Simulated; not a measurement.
# Quick settings and what they miss: AgCO3 (R-3c, 10 atoms in the cell)

Self-consistent single point.

```
AgCO3
1.0
    2.47855     1.43099     5.29594
   -2.47855     1.43099     5.29594
    0.00000    -2.86198     5.29594
Ag C O
2 2 6
Direct
  0.50000   0.50000   0.50000
  0.00000   0.00000   0.00000
  0.75000   0.75000   0.75000
  0.25000   0.25000   0.25000
  0.75000   0.49083   0.00918
  0.25000   0.50918   0.99082
  0.00918   0.75000   0.49083
  0.99082   0.25000   0.50918
  0.49083   0.00918   0.75000
  0.50918   0.99082   0.25000
```

Computed with LDA (PW92), PAW files made with PBE (plane waves).

Base settings: basis.ecutwfc = 420 eV; kpoints.mp_grid.grid = 8 8 8; hamiltonian.xc = lda; hamiltonian.pseudopotentials = {kind: paw} (the program's default PAW files); scf.occupations.method = cold; scf.occupations.width = 0.272 eV.

Tight run (finer mesh or higher cutoff; not a proven limit): basis.ecutwfc: 420 eV → 590 eV; kpoints.mp_grid.grid: 8 8 8 → 11 11 11; scf.convergence.dr2_threshold: default (1e-07 eV) → 1e-09 eV. It gave Fermi level (on the code's own zero) 6.96 eV; pressure -5.54 GPa; largest force (vector length) 0.164 eV/Å.

Quick runs, as changes from the base:
- A: the base itself
- B: basis.ecutwfc: 420 eV → 210 eV; kpoints.mp_grid.grid: 8 8 8 → 2 2 2; scf.occupations.method: cold → fermi_dirac; scf.occupations.width: 0.272 eV → 0.2 eV
- C: basis.ecutwfc: 420 eV → 335 eV; kpoints.mp_grid.grid: 8 8 8 → 2 2 2; hamiltonian.xc: lda → pbesol [PBEsol]
- D: basis.ecutwfc: 420 eV → 295 eV; kpoints.mp_grid.grid: 8 8 8 → 4 4 4; scf.occupations.method: cold → methfessel_paxton
- E: kpoints.mp_grid.grid: 8 8 8 → 4 4 4; hamiltonian.xc: lda → pbesol; scf.occupations.method: cold → gaussian; scf.occupations.width: 0.272 eV → 0.2 eV [PBEsol]
- F: basis.ecutwfc: 420 eV → 250 eV; kpoints.mp_grid.grid: 8 8 8 → 6 6 6; kpoints.mp_grid.shift: default → 0.5 0.5 0.5; scf.convergence.dr2_threshold: default (1e-07 eV) → 0.001 eV

Energies are extrapolated to zero smearing width, which holds to low order in the width alone.

Dashes: energy of C, E, another energy zero.

† marks runs with another functional, U, potentials or spin treatment: their distance from the tight run is not a convergence error alone.

The count of work is k-points × plane waves × bands × iterations; it is no time. 

Pressures in the table are the program's without its Pulay estimate, at a fixed set of plane waves; the tight run's value above holds the estimate.

The starting cell comes from a database of computed structures (which also holds hypothetical and non-ambient phases and stackings), without a prior relaxation at this level. Its lattice was rescaled by a random factor within 2.5 % of one. In the base run, with a pressure of about -5 GPa the cell is away from its equilibrium volume at this level. The run gives no clean gap (levels at the Fermi energy touch, overlap or are partly filled at this smearing), which alone does not show that the compound is a metal. No starting moments were set, though Ag(II) is d⁹ with an unpaired electron: a magnetic state, not tried here, may lie lower and open a gap.

| run | energy less tight (meV/atom) | pressure less tight (GPa) | largest miss in a force vector (eV/Å) | count of work / tight |
|---|---|---|---|---|
| A | 4.3 | -0.59 | 0.003 | 0.22 |
| B | 4176.2 | -235.58 | 0.404 | 0.0049 |
| C† | – | -2.48 | 0.263 | 0.011 |
| D | 341.6 | -29.02 | 0.327 | 0.025 |
| E† | – | 5.31 | 0.322 | 0.043 |
| F | 1340.5 | -92.90 | 0.270 | 0.037 |

Among the runs at the tight run's level, the energy misses run from 4.3 to 4176.2 meV/atom.

Keys are those of the program.
